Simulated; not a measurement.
The parent structure is Ba in the bcc (W type) structure (space group Im-3m, No. 229; relaxed with 0.1 eV smearing).

```yaml
crystal:
  lattice:
    - [-2.44095, 2.44095, 2.44095]
    - [2.44095, -2.44095, 2.44095]
    - [2.44095, 2.44095, -2.44095]
  atoms:
    - { symbol: Ba, position: [0.00000, 0.00000, 0.00000] }
```

Cartesian axes are those of the cell as printed.

Calculations: PBEsol/PAW, without spin-orbit coupling.

Strains are applied to the cell and any free atomic positions relax.

One change was made to it. Results:

The energy rises by 1.7 meV/atom; the pressure (mean of the normal stresses, compression positive) remains 0.0 GPa; the shortest interatomic distance drops by 0.040 Å to 4.188 Å.

Which change produced these results?
A. tensor shear ε_xy = +1.43 %
B. tensor shear ε_xy = +0.86 %
C. tensor shear ε_xy = +0.57 %

A, tensor shear ε_xy = +1.43 %. For comparison, the shortest interatomic distance in the other runs: tensor shear ε_xy = +0.57 % gives 4.212 Å; tensor shear ε_xy = +0.86 % gives 4.204 Å.

Stability against distortions was not tested.
